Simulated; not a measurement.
A structure of AlN-ML on AlN-ML (facing atoms over hollows or bridges; AlN-ML a predicted or substrate-bound sheet, here free) off equilibrium:

```
CELL_PARAMETERS angstrom
      3.12142     0.00000     0.00000
     -1.56071     2.70323     0.00000
      0.00000     0.00000    21.55000
ATOMIC_POSITIONS crystal
  Al 0.33333 0.66667 0.41763
  N  0.66667 0.33333 0.41763
  Al 0.16667 0.33333 0.58237
  N  0.83333 0.66667 0.58237
```

Computed with PBE+D3(BJ) (plane waves to 420 eV, PAW). No spin–orbit coupling. Its k-point mesh 12×12×1, Fermi–Dirac width 0.01 eV. A dipole correction is on.

Q: What forces act on the atoms (eV/Å, in the order given)?

A: 
```json
[
 {"atom": "Al1", "Fx": "0.000", "Fy": "0.049", "Fz": "0.071"},
 {"atom": "N2", "Fx": "0.000", "Fy": "-0.071", "Fz": "-0.077"},
 {"atom": "Al3", "Fx": "0.000", "Fy": "-0.049", "Fz": "-0.071"},
 {"atom": "N4", "Fx": "0.000", "Fy": "0.071", "Fz": "0.077"}
]
```
